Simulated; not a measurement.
The parent structure is BeS in the zinc blende structure (space group F-43m, No. 216; a = 4.876 Å). Axes: x, y, z lie along the cube axes.

Structures relaxed with PBE, no SOC, earlier PAW set.

Base:

Simulated powder pattern, Cu Kα, λ = 1.54184 Å (kinematic, ideal powder, no thermal factors, no anomalous dispersion; the 10 strongest lines at most, above 2 %, up to 2θ = 90°):

```json
[
 {"2θ (°)": "31.79", "I/Imax (%)": "100", "hkl": "(111)"},
 {"2θ (°)": "36.87", "I/Imax (%)": "30", "hkl": "(200)"},
 {"2θ (°)": "53.13", "I/Imax (%)": "40", "hkl": "(220)"},
 {"2θ (°)": "63.26", "I/Imax (%)": "34", "hkl": "(311)"},
 {"2θ (°)": "66.42", "I/Imax (%)": "6.1", "hkl": "(222)"},
 {"2θ (°)": "78.46", "I/Imax (%)": "6.3", "hkl": "(400)"},
 {"2θ (°)": "87.13", "I/Imax (%)": "15", "hkl": "(331)"}
]
```

Perturbation: biaxial strain −4.70 %, plane normal [001], relaxed out of plane (Cartesian); in-plane vectors clamped, the third vector and the atoms free.

Where do the lines fall after the change?


Simulated powder pattern, Cu Kα, λ = 1.54184 Å (kinematic, ideal powder, no thermal factors, no anomalous dispersion; the 10 strongest lines at most, above 2 %, up to 2θ = 90°):

```
2θ (°)  d (Å)  I/Imax (%)    hkl
------  -----  ----------  -----
32.52   2.753         100  (111)
35.58   2.523          12  (020)
38.76   2.323          19  (200)
53.62   1.709          28  (220)
55.97   1.643          12  (202)
61.98   1.497          13  (131)
66.25   1.411          21  (311)
68.11   1.377         6.1  (222)
83.16   1.162         4.0  (400)
88.31   1.107          10  (331)
```

The indices refer to the base's conventional cell; one index is shown for lines that coincide. The space group is now I-4m2 (No. 119).

Stability against distortions was not tested.
